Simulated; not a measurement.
Input and output of a self-consistent single point for the (100) slab of Ti (cut from a hypothetical double-hcp parent, stacked ABAC, of space group no. 194, not from Ti's ordinary hcp phase; 8 atoms in the cell) (unnamed code).

Method of the run: PBE (plane waves, PAW; the unnamed code).

```xyz
8
Lattice="2.9464 0.0000 0.0000 0.0000 9.4800 0.0000 0.0000 0.0000 14.2396" Properties=species:S:1:pos:R:3 pbc="T T T"
Ti     2.2098     0.0000     5.8479
Ti     2.2098     4.7400     5.8479
Ti     0.7366     2.3700     6.6958
Ti     0.7366     7.1100     5.0000
Ti     0.7366     0.0000     8.3916
Ti     0.7366     4.7400     8.3916
Ti     2.2098     2.3700     9.2396
Ti     2.2098     7.1100     7.5437
```

Reference input (self-consistent single point, DFT, PBE, plane waves, default PAW files): kpoints.mp_grid.grid = 7 3 1; hamiltonian.xc = pbe; hamiltonian.pseudopotentials = {kind: paw} (the program's default PAW files); scf.occupations.method = methfessel_paxton; scf.occupations.width = 0.05 eV. This run's input differs from it in these lines:

Unnamed-code input:
```diff
@@ -17,3 +17,3 @@
   mp_grid:
-    grid: [7, 3, 1]
+    grid: [8, 3, 1]
 hamiltonian:
```

Log, with long lists cut:

```
SCF iter   1: F=—  HF=-19989.786391 eV  |F-HF|=—  |Δ(HF+E_count)|=         —  Δρ=6.69e-3  dr2=3.98e-1  ethr=1.77e-3  ⟨swp⟩=10.3  Hψ=2839  notcnv=0
all-band conjugate gradients solve this SCF's bands
preconditioner: auto → LDOS
SCF iter   2: F=—  HF=-19989.779289 eV  |F-HF|=—  |Δ(HF+E_count)|=   7.10e-3  S|Δr|=    0.00e0  Δρ=4.40e-3  dr2=1.85e-1  ethr=4.15e-4  ⟨swp⟩=3.4  Hψ=956  notcnv=0  defer=26
   [... lines left out ...]
SCF iter   8: F=—  HF=-19989.762554 eV  |F-HF|=—  |Δ(HF+E_count)|=   4.53e-7  S|Δr|=    0.00e0  Δρ=1.79e-5  dr2=2.78e-6  ethr=6.34e-9  ⟨swp⟩=2.0  Hψ=702  notcnv=0  defer=26
SCF iter   9: F=—  HF=-19989.762554 eV  |F-HF|=—  |Δ(HF+E_count)|=  1.35e-10  S|Δr|=    0.00e0  Δρ=4.84e-6  dr2=1.70e-7  ethr=2.89e-9  ⟨swp⟩=1.8  Hψ=595  notcnv=0  defer=26
SCF iter  10: F=-19989.762554 eV  HF=-19989.762554 eV  |F-HF|=9.46e-10  |Δ(HF+E_count)|=   4.94e-8  S|Δr|=    0.00e0  Δρ=1.37e-6  dr2=1.71e-8  ethr=1.04e-10  ⟨swp⟩=14.1  Hψ=2383  notcnv=0
SCF 1 converged in 10 iterations: F = -19989.762554 eV  dr2 = 1.71e-8
Stability not checked (fill_not_monotonic)
Free energy (F): -19989.762554 eV
Internal energy: -19989.760024 eV  (E = F + TS)
E sigma→0 (E₀):  -19989.761922 eV
Entropy (-TS):   -0.002530 eV (-0.316 meV/atom)
Fermi energy:    2.272009 eV
--- Forces (eV/Å), atoms counted from 1 ---
  atom   1  Ti    -0.00000000    -0.31136720     0.70321649
  atom   2  Ti     0.00000000     0.31136720     0.70321649
  atom   3  Ti    -0.00000000    -0.00000000     0.82624267
  atom   4  Ti     0.00000000    -0.00000000     0.68543783
   [... lines left out ...]
  atom   8  Ti     0.00000000     0.00000000    -0.82624267
--- Stress (GPa, compression-positive) ---
       -3.314862       0.000000      -0.000000
        0.000000      -3.397700      -0.000000
       -0.000000      -0.000000      -2.895892
  P = ⅓ Tr σ = -3.2028 GPa (-32.028 kbar)
  The stress holds the Pulay correction. Without it, at fixed plane waves, as pw.x and ABINIT print it: P = -3.2072 GPa
```

The run converged in 10 iterations. Against the reference run the free energy drops by 4.6 meV/atom and the largest force goes from 0.947 to 0.826 eV/Å. Only the k-mesh differs, so the forces are not converged at the reference mesh, and these two runs don't show that they are at the denser one.

The starting cell was generated: these elements placed on a structure prototype, without a prior relaxation; it need not be a known phase or ordering of this composition. The slab is cut from that crystal, and its faces are unrelaxed. Its lattice was rescaled in the plane by a random factor within 2.5 % of one. Spin polarisation is off.
